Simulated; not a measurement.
**AlN under a change: strain tensor (xx, yy, zz, yz, xz, xy) = (+0.92, −0.57, −0.47, −0.69, +1.22, −0.91) %**

The reference is AlN in the wurtzite structure (space group P6_3mc, No. 186; a = 3.130 Å, c = 5.018 Å). Axes: x lies along a and z along c of the hexagonal cell.

Now apply this change: the symmetric strain tensor [0.0092 -0.0091 0.0121; -0.0091 -0.0057 -0.0069; 0.0121 -0.0069 -0.0047], atoms relaxed at fixed cell.

All numbers come from an electronic-structure code, PBE, PAW, cutoff 420 eV, no SOC. Γ-centred 12×12×7 mesh, Fermi–Dirac width 0.05 eV.

* **Volume per atom**: 10.63 Å³ (base 10.65 Å³)
* **Space group**: P1 (No. 1) (base P6_3mc (No. 186))
* **Shortest interatomic distance**: 1.896 Å (base 1.903 Å)
* **Energy relative to the base (free energy F)**: +5.5 meV/atom
* **Pressure (mean of the normal stresses, compression positive)**: 0.18 GPa (base 0.00 GPa)
* **Band gap**: 3.97 eV (base 4.03 eV)
* **Gap character**: direct at Γ (base direct at Γ)
* **Valence-band top at Γ (three highest levels, from the VBM)**: 0.00, -0.20, -0.38 eV (base 0.00, -0.20, -0.20 eV)
* **Largest internal atomic displacement**: 0.016 Å
* **Stress (xx, yy, zz, yz, xz, xy; compression positive)**: (-2.30, 1.45, 1.38, 1.60, -2.87, 2.38) GPa

Stability against distortions was not tested. k-point labels follow each cell's own Brillouin zone.
